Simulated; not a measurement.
Take BaTe in the rock salt structure (space group Fm-3m, No. 225; a = 7.0644 Å) as the base. Axes: x, y, z lie along the cube axes.

Calculations: PBE, no SOC.

Strains are applied to the cell and any free atomic positions relax.

One change was made to it. Results:

The band gap decreases by 0.074 eV (1.66 eV → 1.58 eV); the valence-band top at Γ (three highest levels, from the VBM) changes from 0.00, 0.00, 0.00 eV to 0.00, -0.07, -0.13 eV; the energy grows by 2.5 meV/atom.

### Question
What was done to the base?
A. tensor shear ε_xy = +0.57 %
B. tensor shear ε_xy = +1.14 %
C. tensor shear ε_xy = +2.00 %
D. tensor shear ε_xy = +1.43 %
E. tensor shear ε_xy = +0.86 %

### Answer
C, tensor shear ε_xy = +2.00 %. For comparison, the valence-band top at Γ in the other runs: tensor shear ε_xy = +0.86 % gives 0.00, -0.03, -0.05 eV; tensor shear ε_xy = +0.57 % gives 0.00, -0.02, -0.04 eV; tensor shear ε_xy = +1.43 % gives 0.00, -0.05, -0.09 eV; tensor shear ε_xy = +1.14 % gives 0.00, -0.04, -0.07 eV.

Spin-orbit coupling, missing from the scalar runs, can matter with Te. No phonon test of stability was made.
